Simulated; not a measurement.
**A computed series for B: response to strain and stress**

The reference is a hypothetical metallic form of B (space group Cmce, No. 64), relaxed at zero pressure. It is not boron's ambient phase, which is built of B₁₂ icosahedra.

```
CELL_PARAMETERS angstrom
      1.46896    -2.66222     0.00000
      1.46896     2.66222     0.00000
      0.00000     0.00000     3.26387
ATOMIC_POSITIONS crystal
  B  0.34406 0.65594 0.59016
  B  0.65594 0.34406 0.40984
  B  0.84406 0.15594 0.90984
  B  0.15594 0.84406 0.09016
```

Cartesian axes are those of the cell as printed.

Atoms relax in every strained cell; under biaxial strain the out-of-plane vector relaxes, under stress the whole cell.

Levels (PAW): PBE (420 eV, no spin-orbit coupling); PBEsol (420 eV, no spin-orbit coupling).

The base cell above is that of PBE; each level relaxes its own structures.

```tsv
case	pressure, PBE	pressure, PBEsol
biaxial strain +1.82 %, plane normal [001]	-8.3 GPa	-8.5 GPa
isotropic strain −5.92 %	66.4 GPa	68.1 GPa
isotropic strain −2.16 %	19.3 GPa	19.8 GPa
isotropic strain −0.91 %	7.6 GPa	7.8 GPa
isotropic strain +3.60 %	-23.1 GPa	-23.7 GPa
isotropic strain +4.48 %	-27.3 GPa	-28.1 GPa
uniaxial strain ε_xx = +1.34 %	-3.4 GPa	-3.5 GPa
uniaxial strain ε_xx = +2.44 %	-5.9 GPa	-6.0 GPa
uniaxial strain ε_zz = −1.02 %	2.7 GPa	2.7 GPa
strain tensor (xx, yy, zz, yz, xz, xy) = (+1.41, +1.71, +0.23, +1.15, −2.08, +0.21) %	-7.7 GPa	-7.9 GPa
tensor shear ε_xz = +0.62 %	0.0 GPa	0.0 GPa
strain tensor (xx, yy, zz, yz, xz, xy) = (+0.94, −1.08, −0.70, −0.30, −0.04, +0.50) %	2.5 GPa	2.5 GPa
```

The two levels differ by at most 1.7 GPa. They put the cases in the same order.

For a metal this mesh is rough: anisotropic stresses are uncertain by several tenths of a GPa, and small strain energies follow. Relaxations can't break the symmetry they start with, and stability was not tested.
